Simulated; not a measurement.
# Worked example: self-consistent single point of ZnNi3 (Pm-3m, 4 atoms in the cell) in the unnamed code

Method: LDA (PW92), default PAW files made with PBE (plane waves; the unnamed code).

Input:

Unnamed-code input:
```yaml
crystal:
  lattice:
    - [3.538533, 0.000000, 0.000000]
    - [0.000000, 3.538533, 0.000000]
    - [0.000000, 0.000000, 3.538533]
  atoms:
    - { symbol: Zn, position_ang: [0.000000, 0.000000, 0.000000] }
    - { symbol: Ni, position_ang: [0.000000, 1.769267, 1.769267], spin: 2.0 }
    - { symbol: Ni, position_ang: [1.769267, 0.000000, 1.769267], spin: 2.0 }
    - { symbol: Ni, position_ang: [1.769267, 1.769267, 0.000000], spin: 2.0 }
kpoints:
  mp_grid: { grid: [8, 8, 8] }
hamiltonian:
  xc: lda
  pseudopotentials: { kind: paw }
magnetization:
  spin_polarized: true
scf:
  occupations: { method: fermi_dirac, width: 0.1 }
output:
  forces: true
  eigenvalues: true
  stress: true
```

Output, abridged:

```
WARN basis.ecutwfc = 420 eV, the default
WARN dft: RAYON_NUM_THREADS=1 ignored (pool sized by the plan → 1); use --threads N
Pseudopotentials: kind: paw
Pseudopotential: Zn, paw, valence charge 12
Pseudopotential: Ni, paw, valence charge 18
Crystal: 4 atoms, lattice volume = 44.307 Å³
Basis set: ecut = 420 eV, 847 PW (Γ)
Bands: 44, of which v1, the nominal top of the filled ones, is band 33 counted from 1 (32 counted from 0)
Symmetry: 48 space group operations
Space group: Pm-3m (ITA 221), of the structure as read, at distance tolerance 3.5e-5 Å
Magnetic group: BNS 221.92 (UNI 1594), of the structure as read, at distance tolerance 3.5e-5 Å
k-points: 35 of 512
PAW frozen core: Zn, regenerated for the run's functional, and the local potential with it
PAW frozen core: Ni, regenerated for the run's functional, and the local potential with it
Initial density: superposition of atomic densities (chi_scale 0.1, normalization cell)
Starting moments: Σ|m| = 6 μB on 3 of 4 sites
Initial wavefunctions: pseudopotential atomic-orbital guess
Eigensolver: davidson
Functional: x = slater, c = lda
SCF iter   1: F=—  HF=-20564.913625 eV  |F-HF|=—  |Δ(HF+E_count)|=         —  Δρ=1.87e-1 (↑1.87e-1 ↓1.33e-1)  dr2=2.94e0  dr2_m=9.78e0  M=1.894 μB ∫|m|=2.023 μB  β_m=0.30  ethr=3.10e-3  ⟨swp⟩=6.7  Hψ=11071  notcnv=0  defer=2
Mixer restart at iter 1: flushing history
all-band conjugate gradients solve this SCF's bands
preconditioner: auto → Kerker (q_TF=auto, 2.916 Å⁻¹)
spin=Collinear: Kerker preconditioning applied to the charge; magnetization (m = ρ↑ − ρ↓) channel mixes plain (no charge-response kernel on spin).
SCF iter   2: F=—  HF=-20564.480326 eV  |F-HF|=—  |Δ(HF+E_count)|=   4.33e-1  Δρ=1.32e-1 (↑1.07e-1 ↓1.32e-1)  dr2=1.11e0  dr2_m=5.67e0  M=1.687 μB ∫|m|=1.804 μB  β_m=0.62  ethr=3.10e-3  ⟨swp⟩=2.0  Hψ=5532  notcnv=0  defer=211
SCF iter   3: F=—  HF=-20567.803822 eV  |F-HF|=—  |Δ(HF+E_count)|=    3.32e0  Δρ=8.13e-2 (↑8.13e-2 ↓2.25e-2)  dr2=1.41e0  dr2_m=7.72e-1  M=1.160 μB ∫|m|=1.281 μB  β_m=0.62  ethr=1.69e-3  ⟨swp⟩=3.1  Hψ=6481  notcnv=0  defer=220
SCF iter   4: F=—  HF=-20567.072964 eV  |F-HF|=—  |Δ(HF+E_count)|=   7.31e-1  Δρ=3.16e-2 (↑9.91e-3 ↓3.16e-2)  dr2=7.09e-1  dr2_m=5.77e-2  M=0.719 μB ∫|m|=0.822 μB  β_m=0.67  ethr=1.69e-3  ⟨swp⟩=3.0  Hψ=6201  notcnv=0  defer=226
SCF iter   5: F=—  HF=-20566.921682 eV  |F-HF|=—  |Δ(HF+E_count)|=   1.51e-1  Δρ=1.20e-2 (↑1.20e-2 ↓1.13e-2)  dr2=9.54e-2  dr2_m=1.35e-3  M=0.633 μB ∫|m|=0.715 μB  β_m=0.58  ethr=1.07e-3  ⟨swp⟩=2.7  Hψ=5465  notcnv=0  defer=233
SCF iter   6: F=—  HF=-20566.892447 eV  |F-HF|=—  |Δ(HF+E_count)|=   2.92e-2  Δρ=8.35e-3 (↑8.35e-3 ↓8.17e-3)  dr2=5.40e-2  dr2_m=3.98e-4  M=0.562 μB ∫|m|=0.631 μB  β_m=0.79  ethr=1.45e-4  ⟨swp⟩=2.0  Hψ=5617  notcnv=0  defer=233
SCF iter   7: F=—  HF=-20566.932483 eV  |F-HF|=—  |Δ(HF+E_count)|=   4.00e-2  Δρ=2.18e-3 (↑1.97e-3 ↓2.18e-3)  dr2=4.22e-3  dr2_m=2.82e-5  M=0.610 μB ∫|m|=0.674 μB  β_m=0.85  ethr=8.19e-5  ⟨swp⟩=2.0  Hψ=4547  notcnv=0  defer=234
SCF iter   8: F=—  HF=-20566.932499 eV  |F-HF|=—  |Δ(HF+E_count)|=   1.58e-5  Δρ=5.07e-4 (↑5.07e-4 ↓4.28e-4)  dr2=3.79e-4  dr2_m=2.63e-6  M=0.616 μB ∫|m|=0.680 μB  β_m=0.93  ethr=6.40e-6  ⟨swp⟩=2.1  Hψ=4763  notcnv=0  defer=233
SCF iter   9: F=—  HF=-20566.932434 eV  |F-HF|=—  |Δ(HF+E_count)|=   6.48e-5  Δρ=1.73e-4 (↑9.88e-5 ↓1.73e-4)  dr2=1.92e-5  dr2_m=4.49e-6  M=0.616 μB ∫|m|=0.679 μB  β_m=0.96  ethr=5.74e-7  ⟨swp⟩=1.8  Hψ=3569  notcnv=0  defer=233
SCF iter  10: F=—  HF=-20566.932431 eV  |F-HF|=—  |Δ(HF+E_count)|=   3.59e-6  Δρ=1.03e-4 (↑1.03e-4 ↓2.19e-5)  dr2=3.42e-6  dr2_m=1.07e-6  M=0.619 μB ∫|m|=0.683 μB  β_m=0.98  ethr=2.91e-8  ⟨swp⟩=2.0  Hψ=4493  notcnv=0  defer=233
SCF iter  11: F=—  HF=-20566.932432 eV  |F-HF|=—  |Δ(HF+E_count)|=   9.38e-7  Δρ=1.06e-4 (↑1.06e-4 ↓2.44e-5)  dr2=4.11e-6  dr2_m=8.37e-7  M=0.621 μB ∫|m|=0.685 μB  β_m=0.94  ethr=5.18e-9  ⟨swp⟩=1.5  Hψ=3859  notcnv=0  defer=233
SCF iter  12: F=—  HF=-20566.932431 eV  |F-HF|=—  |Δ(HF+E_count)|=   9.88e-7  Δρ=1.59e-5 (↑1.59e-5 ↓1.20e-5)  dr2=1.12e-7  dr2_m=9.44e-9  M=0.622 μB ∫|m|=0.686 μB  β_m=0.90  ethr=5.18e-9  ⟨swp⟩=2.2  Hψ=4737  notcnv=0  defer=233
SCF iter  13: F=—  HF=-20566.932431 eV  |F-HF|=—  |Δ(HF+E_count)|=   2.93e-8  Δρ=7.86e-6 (↑6.58e-6 ↓7.86e-6)  dr2=7.44e-8  dr2_m=2.40e-10  M=0.622 μB ∫|m|=0.686 μB  β_m=0.89  ethr=1.69e-10  ⟨swp⟩=2.0  Hψ=5397  notcnv=0  defer=233
SCF iter  14: F=-20566.932431 eV  HF=-20566.932431 eV  |F-HF|=1.20e-8  |Δ(HF+E_count)|=   1.53e-8  Δρ=3.40e-6 (↑3.40e-6 ↓3.09e-6)  dr2=1.41e-8  dr2_m=1.23e-11  M=0.622 μB ∫|m|=0.686 μB  ethr=1.13e-10  ⟨swp⟩=7.8  Hψ=12930  notcnv=0
SCF 1 converged in 14 iterations: F = -20566.932431 eV  dr2 = 1.41e-8
SCF converged after 14 iterations
Magnetization: 0.6220 μB (33.3110 up, 32.6890 down)
Absolute magnetization: 0.6863 μB (∫|ρ↑−ρ↓|, with the PAW one-centre terms)
Spin contamination: 0.0053 ħ² per cell (⟨S²⟩ above its minimum at these occupations)
Per-site moments (μB) at R_I (Å): [(-0.005153348369840267, 1.032124780397856), (0.21704678953321352, 1.032124780397856), (0.21704678953321346, 1.032124780397856), (0.21704678953321346, 1.032124780397856)]
Free energy (F): -20566.932431 eV
Harris-Foulkes:  -20566.932431 eV  (|F-HF|=1.20e-8)
Internal energy: -20566.757639 eV  (E = F + TS)
E sigma→0 (E₀):  -20566.845035 eV
Entropy (-TS):   -0.174791 eV (-43.698 meV/atom)
Fermi energy:    16.595253 eV
--- Per-component energies (eV) ---
  E_band       = -788.531231
  E_kinetic    = 985.977934
  E_local      = -11990.100197  (includes V_loc(G=0)·N_el)
  E_nonlocal   = 2533.136789
  E_hartree    = 5021.547297
  E_xc         = -391.485387
  E_vxc        = -384.759116  (∫ρ·V_xc dr)
  E_paw        = -6445.783698  (= ΣΔE_a)
  E_vpaw       = -1975.866830  (= ΣTr[D̂ρ^β])
  E_aug_tail   = 0.000907  (compensation charges beyond the density's cutoff)
  E_ewald      = -10282.910787
  E_core_change = 2.859503  (= ΣΔE_core)
  E_smearing   = -0.174791  (= −TS)
  E_closure    = -0.000000  (closes the sum)
  Σ components = -20566.932431   (vs F -20566.932431, Δ=0.00e0)
--- Forces (eV/Å), atoms counted from 1 ---
  atom   1  Zn    -0.00000000    -0.00000000     0.00000000
   [... zero for the other atoms too ...]
  max |Σ_I F_I| component: 2.30e-28 eV/Å
--- Stress (GPa, compression-positive) ---
      -10.176728      -0.000000      -0.000000
       -0.000000     -10.176728       0.000000
       -0.000000       0.000000     -10.176728
  P = ⅓ Tr σ = -10.1767 GPa (-101.767 kbar)
  The stress holds the Pulay correction. Without it, at fixed plane waves, as pw.x and ABINIT print it: P = -10.2820 GPa
--- Band table (eV; the first three rows and the last of 70) ---
  k-point 0 ↑: bands = ["-85.6156", "-85.5828", "-85.5828", "-46.4993", "-46.4993", "-46.4993", "-46.4101", "-46.4101", "-46.4101", "-46.3550", "-46.3550", "-46.3550", "6.8825", "9.2666", "9.2666", "9.5682", "9.5682", "9.5682", "12.2038", "13.6368", [...]
  k-point 1 ↑: bands = ["-85.6145", "-85.5839", "-85.5828", "-46.4962", "-46.4962", "-46.4941", "-46.4109", "-46.4109", "-46.4103", "-46.3608", "-46.3573", "-46.3573", "7.0804", "9.2945", "9.3109", "9.5788", "9.5816", "9.5816", "12.2679", "13.6448", [...]
  k-point 2 ↑: bands = ["-85.6114", "-85.5869", "-85.5828", "-46.4878", "-46.4878", "-46.4791", "-46.4137", "-46.4137", "-46.4108", "-46.3770", "-46.3629", "-46.3629", "7.6559", "9.3619", "9.4300", "9.6048", "9.6153", "9.6153", "12.3377", "13.3085", [...]
  k-point 34 ↓: bands = ["-85.3354", "-85.3354", "-85.3354", "-46.2800", "-46.2437", "-46.2437", "-46.2437", "-46.1191", "-46.1191", "-46.1191", "-46.0948", "-46.0948", "9.3001", "9.3001", "9.3001", "9.8822", "9.8822", "11.3037", "13.3866", [...]
```

The run converged in 14 iterations.

The starting cell comes from a database of computed structures (which also holds hypothetical and non-ambient phases and stackings), without a prior relaxation at this level. Its lattice was rescaled by a random factor within 2.5 % of one. The moments shrank to a small part of their start, a low-spin state that need not be the lowest. With a pressure of about -10 GPa the cell is away from its equilibrium volume at this level. The unnamed code's pressure includes its estimate of the finite-basis (Pulay) stress.
